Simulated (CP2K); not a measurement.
## A short convergence ladder for diamond (C, 2 atoms in the cell, R-3m as one atom is displaced)

```
C
1.0
    2.53486     0.00000     0.00000
    1.26743     2.19525     0.00000
    1.26743     0.73175     2.06971
C
2
Direct
  0.00805   0.00805   0.00805
  0.25000   0.25000   0.25000
```

Base method: PBE, GPW, DZVP-MOLOPT-SR-GTH basis, GTH-PBE potentials (GTH_POTENTIALS) (CP2K 2026.2).

Base settings: CUTOFF = 400 Ry; REL_CUTOFF = 50 Ry; SMEAR/METHOD = FERMI_DIRAC; ELECTRONIC_TEMPERATURE = 116.05 K; KPOINTS/SCHEME = MONKHORST-PACK 5 5 5; XC_FUNCTIONAL = PBE; C/BASIS_SET = DZVP-MOLOPT-SR-GTH-q4; C/POTENTIAL = GTH-PBE-q4; METHOD = GPW; EPS_DEFAULT = 1e-10.

**The width of Fermi-Dirac smearing**

The mesh stays at the base's, so the ladder's end is converged at best in this setting alone.

Diamond has a wide gap, so at narrow widths the bands are simply full or empty and the energy no longer depends on the width.

Only energies are tabulated.

```csv
ELECTRONIC_TEMPERATURE,free energy less the last step's (meV/atom),energy extrapolated to zero width less the last step's (meV/atom)
11604.5 K,-32.56,39.76
5802.26 K,-1.00,1.85
2320.9 K,0.00,0.00
1160.45 K,0.00,0.00
232.09 K,0.00,0.00
```

Widest ELECTRONIC_TEMPERATURE that holds the free energy within 0.5 meV/atom of the last step, with all finer ones: 2320.9 K; the step before is off by 1.00 meV/atom.

Widest ELECTRONIC_TEMPERATURE that holds the energy extrapolated to zero width within 0.5 meV/atom of the last step, with all finer ones: 2320.9 K; the step before is off by 1.9 meV/atom.

On the base run: the starting cell has typed, rounded lattice constants, without a prior relaxation at this level. Its lattice was rescaled by up to half a per cent. One atom was moved a little off its site on purpose. Values carry the incompleteness of an atom-centred basis. In the base run, forces exceed 1 eV/Å.
